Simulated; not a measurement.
Formation energies of neutral defects against the elements (graphite for carbon, diatomic gases, S8), in rock-salt CaO (eV), each at one geometry relaxed with PBE and evaluated with PBE, r2SCAN. Details: 64-site cell; 2×2×2 shifted k-points; charged states image-corrected; no spin–orbit coupling; no Hubbard U; finite-size errors of tenths of an eV; flagged in the runs: for some of the defects a doubtful potential alignment, a strain field that reaches the edge of the cell.

| defect | x: PBE (eV) | y: r2SCAN (eV) |
|---|---|---|
| Mg on the Ca site | 1.23 | 1.43 |
| Mn on the Ca site | 3.62 | 3.09 |
| Bi on the Ca site | 6.21 | 6.69 |
| C on the O site | 9.09 | 9.15 |
| O vacancy | 6.68 | ? |

Fit a straight line to the 4 complete rows and predict the last.

Means: x = 5.037, y = 5.090; Sxx = 34.304, Sxy = 35.100. Slope 35.100 / 34.304 = 1.02, intercept 5.090 − 1.02 × 5.037 = -0.05 eV; the rows scatter by 0.51 eV about the line, and R² = 0.99. Prediction: -0.05 + 1.02 × 6.68 = 6.76 eV. The calculation gave 7.22 eV, 0.46 eV above the line, within its scatter.
